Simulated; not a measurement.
System: antifluorite Be2C. Method: PBE0 (plane waves, PAW).

Output (set-up and result lines):

```
WARN output.stress: scf.convergence.dr2_threshold = 1e-7 eV (the SCF's general default) is looser than the 3e-10 eV advised for a printed stress (1e-10 eV for …
WARN output.stress: scf.exx.energy_threshold = 1e-6 eV is looser than the 3e-8 eV advised for a stress under a hybrid functional (1e-8 eV for each atom of the …
Crystal: 3 atoms, lattice volume = 20.167 Å³
Basis set: ecut = 500 eV, 531 PW (Γ), exchange–correlation on 48×48×48 points (8 copies of the dense FFT grid, shifted against one another)
Bands: 8, of which v1, the nominal top of the filled ones, is band 4 counted from 1 (3 counted from 0)
Symmetry: 48 space group operations
Space group: Fm-3m (ITA 225), of the structure as read, at distance tolerance 2.7e-5 Å
k-points: 29 of 512
Functional: x = pbe(κ = 0.804, μ = 0.2195149727645171), c = pbe(β = 0.06672455060314922), warm-up for x = 0.75 pbe(κ = 0.804, μ = 0.2195149727645171) + 0.25 exact, c = pbe(β = 0.06672455060314922)
SCF iter   1: F=—  HF=-437.167664 eV  |F-HF|=—  |Δ(HF+E_count)|=         —  Δρ=8.13e-4  dr2=2.51e-5
SCF iter   2: F=-437.167848 eV  HF=-437.167846 eV  |F-HF|=1.87e-6  |Δ(HF+E_count)|=   1.83e-4  Δρ=4.07e-4  dr2=5.83e-6
Crystal: 3 atoms, lattice volume = 20.167 Å³
Initial density: handed on by an earlier stage of this run
Functional: x = 0.75 pbe(κ = 0.804, μ = 0.2195149727645171) + 0.25 exact, c = pbe(β = 0.06672455060314922)
  ...
Crystal: 3 atoms, lattice volume = 20.167 Å³
SCF iter   2: F=—  HF=-437.691447 eV  |F-HF|=—  |Δ(HF+E_count)|=   1.23e-7  Δρ=8.44e-6  dr2=1.41e-8
SCF iter   3: F=-437.691447 eV  HF=-437.691447 eV  |F-HF|=2.07e-9  |Δ(HF+E_count)|=  2.82e-10  Δρ=4.35e-6  dr2=5.99e-9
SCF 3 converged in 3 iterations: F = -437.691447 eV  dr2 = 5.99e-9
Free energy (F): -437.691447 eV
Internal energy: -437.691447 eV  (E = F + TS)
E sigma→0 (E₀):  -437.691447 eV
Fermi energy:    10.136644 eV
--- Forces (eV/Å), atoms counted from 1 ---
  atom   1  Be    -0.00000000    -0.00000000     0.00000000
  atom   2  Be     0.00000000    -0.00000000     0.00000000
  atom   3  C     -0.00000000     0.00000000    -0.00000000
--- Stress (GPa, compression-positive) ---
       -2.190758       0.000000       0.000000
       -0.000000      -2.190758      -0.000000
        0.000000       0.000000      -2.190758
  P = ⅓ Tr σ = -2.1908 GPa (-21.908 kbar)
```

Problem. Write an input file that could have produced this run (the log leaves some choices open).

Solution. This is not unique; one that fits is 
Input:
```yaml
crystal:
  lattice:
    - [0.0, 2.1603967981, 2.1603967981]
    - [2.1603967981, 0.0, 2.1603967981]
    - [2.1603967981, 2.1603967981, 0.0]
  atoms:
    - { symbol: Be, position: [0.25, 0.25, 0.25] }
    - { symbol: Be, position: [0.75, 0.75, 0.75] }
    - { symbol: C, position: [0.0, 0.0, 0.0] }
kpoints:
  mp_grid: { grid: [8, 8, 8] }
hamiltonian:
  xc: pbe0
  pseudopotentials: { kind: paw }
  dispersion: none
scf:
  occupations: { method: gaussian, width: 0.02 }
output:
  forces: true
  stress: true
  eigenvalues: true
basis:
  ecutwfc: 500
  ecutrho_ratio: 4
  xc_grid: 2
magnetization:
  spin_polarized: false
```

The PAW data were made under PBE.

Note: cell and atoms aren't relaxed at this level (pressure -2.2 GPa).
